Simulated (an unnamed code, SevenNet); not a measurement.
For Mo3Ge (Pm-3n, No. 223, 8 atoms in the cell; start mp-494), the machine-learned potential SevenNet-l3i5 (trained on PBE and PBE+U data) gives:

```
Item                           Result
---------------------  --------------
lattice constant a            4.968 Å
enthalpy of formation  -0.195 eV/atom
```

Question: What does PBE-D4 (unnamed code, PAW) give for the same quantities?

Answer: 
- lattice constant a: 4.920 Å (falls by 1.0 %)
- formation enthalpy: -0.195 eV/atom (moves by 0.000 eV/atom)

Changes are worked out from the printed values.

Unless a cell is named, each level is at its own relaxed cell (SevenNet-l3i5 15.33, PBE-D4 14.89 Å³/atom).

Caveats: the relaxation could not lower the start's symmetry, so the cell can be a saddle point above a distorted one (SevenNet-l3i5, PBE-D4). The unnamed code's density-functional and Hartree–Fock values are scalar-relativistic unless marked +SOC, with PAW data made under PBE.

A start named mp-… is a Materials Project structure, which need not be a measured phase.
